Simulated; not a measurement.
## FeS2: pressure series

Take FeS$_{2}$ (space group Pnnm, No. 58; a = 4.4388 Å, b = 5.4094 Å, c = 3.3897 Å; non-magnetic) as the base.

Cell and atoms are relaxed at each pressure.

Levels (PAW): PBE (420 eV, without spin-orbit coupling); PBEsol (420 eV, scalar-relativistic without spin-orbit coupling).

The base cell above is that of PBE; each level relaxes its own structures.

```tsv
case	band gap, PBE	band gap, PBEsol
pressure −2 GPa	0.85 eV	0.89 eV
pressure −1 GPa	0.87 eV	0.90 eV
pressure 3 GPa	0.92 eV	0.95 eV
pressure 7 GPa	0.97 eV	1.00 eV
pressure 15 GPa	1.06 eV	1.08 eV
pressure 30 GPa	1.16 eV	1.10 eV
pressure 50 GPa	1.16 eV	1.06 eV
pressure 75 GPa	1.07 eV	0.99 eV
pressure 100 GPa	0.99 eV	0.90 eV
```

The two levels differ by at most about 0.10 eV. They disagree on the order of pressure 50 GPa and pressure 15 GPa and of 4 more pairs.

Load acts through the strain it causes; cell and atoms are relaxed under it. Stability against distortions was not tested. Competing high-pressure phases were not computed. Starting moments died away, wholly or in part, for the base; another magnetic solution may exist. The final runs are not spin-polarised.
